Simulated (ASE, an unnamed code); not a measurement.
One thermal frame of KMgF3 (cubic perovskite), cell K8Mg8F24, begun in the crystal structure [in the CHGNet run: it stayed crystalline; mean temperature 292 K (target 300 K); density 2.94 g/cm³, volume +7 % from the start crystal's], 300 K, computed in the unnamed code (plane waves, PAW) at several levels on the same positions and k-sampling (Γ only); no spin polarisation or spin-orbit coupling.

Warnings of the HSE06 run: stress exchange threshold loose, stress scf threshold loose. Warnings of the PBE0 run: stress exchange threshold loose, stress scf threshold loose. 

The frame comes from MD with CHGNet (ASE). The base level is PBE (cutoff 420 eV), whose static pressure on this k-sampling is -0.1 GPa. On the run's last frame a denser k-mesh moved the forces by 0.002 eV/Å rms, the static pressure by -0.06 GPa and the free energy by -2 meV/atom, which is about how far such values are converged. That check is the base level's; hybrids converge more slowly with the size of the cell. Differences between levels on one k-sampling err less than the absolute values. Cutoffs of the other levels: 500 eV for r2SCAN, the files' default (420 eV for most) otherwise. Volume per atom 13.60 Å³.

| level | static pressure less the base's (GPa) | rms force change from the base (eV/Å) | gap at the supercell's Γ (eV) | cost |
|---|---|---|---|---|
| PBE | 0 | 0 | 6.49 | (base) |
| r2SCAN | (withheld) | 0.02 | (withheld) | roughly 30 core-seconds |
| HSE06 | (withheld) | (withheld) | 8.68 | about 90 core-seconds (a rough figure) |
| PBEsol | (withheld) | (withheld) | 6.33 | around 6 core-seconds (rough) |
| LDA | (withheld) | (withheld) | 6.16 | very roughly 5 core-seconds |
| PBE0 | (withheld) | (withheld) | 9.46 | very roughly 110 core-seconds |

### Question
Complete the blanks.

### Answer

- r2SCAN, static pressure less the base's (GPa): -3.6
- r2SCAN, gap at the supercell's Γ (eV): 7.39
- HSE06, static pressure less the base's (GPa): -2.4
- HSE06, rms force change from the base (eV/Å): 0.03
- PBEsol, static pressure less the base's (GPa): -2.9
- PBEsol, rms force change from the base (eV/Å): 0.03
- LDA, static pressure less the base's (GPa): -7.1
- LDA, rms force change from the base (eV/Å): 0.06
- PBE0, static pressure less the base's (GPa): -2.4
- PBE0, rms force change from the base (eV/Å): 0.03

The unnamed code is a first-principles code.
